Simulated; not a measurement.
The starting structures come from a database of crystals and need not be the phases stable at ambient conditions.

 Where the default PAW files enter, the runs use the earlier of the program's two default sets.

**Evanescent states of PbI$_{2}$ (P6_3mc, not sure to be the ambient phase, 12 atoms a cell, 41.9 Å³ an atom) along the normal of (001)**

These are PBEsol (plane waves, PAW) values and carry that method's errors.

No gap correction and no spin-orbit coupling.

Energies count from the valence-band top; κ is the least over a 12×12 mesh across the current.

```json
[
 {"E (eV)": "0.06", "κ (1/Å)": "0.088", "where": "Γ"},
 {"E (eV)": "0.17", "κ (1/Å)": "0.149", "where": "Γ"},
 {"E (eV)": "0.28", "κ (1/Å)": "0.188", "where": "Γ"},
 {"E (eV)": "0.39", "κ (1/Å)": "0.217", "where": "Γ"},
 {"E (eV)": "0.49", "κ (1/Å)": "?", "where": "Γ"},
 {"E (eV)": "0.60", "κ (1/Å)": "?", "where": "Γ"},
 {"E (eV)": "0.71", "κ (1/Å)": "?", "where": "off Γ"},
 {"E (eV)": "0.82", "κ (1/Å)": "?", "where": "off Γ"},
 {"E (eV)": "0.94", "κ (1/Å)": "?", "where": "off Γ"},
 {"E (eV)": "1.04", "κ (1/Å)": "?", "where": "off Γ"},
 {"E (eV)": "1.16", "κ (1/Å)": "?", "where": "off Γ"},
 {"E (eV)": "1.26", "κ (1/Å)": "?", "where": "off Γ"},
 {"E (eV)": "1.38", "κ (1/Å)": "?", "where": "off Γ"},
 {"E (eV)": "1.49", "κ (1/Å)": "?", "where": "off Γ"},
 {"E (eV)": "1.59", "κ (1/Å)": "?", "where": "off Γ"},
 {"E (eV)": "1.71", "κ (1/Å)": "0.248", "where": "off Γ"},
 {"E (eV)": "1.81", "κ (1/Å)": "0.231", "where": "Γ"},
 {"E (eV)": "1.93", "κ (1/Å)": "0.192", "where": "Γ"},
 {"E (eV)": "2.04", "κ (1/Å)": "0.123", "where": "Γ"}
]
```

Question: Some entries are withheld; supply them.

Answer: 
- 0.49, κ (1/Å): 0.240
- 0.60, κ (1/Å): 0.258
- 0.71, κ (1/Å): 0.266
- 0.82, κ (1/Å): 0.270
- 0.94, κ (1/Å): 0.273
- 1.04, κ (1/Å): 0.275
- 1.16, κ (1/Å): 0.275
- 1.26, κ (1/Å): 0.272
- 1.38, κ (1/Å): 0.268
- 1.49, κ (1/Å): 0.263
- 1.59, κ (1/Å): 0.256
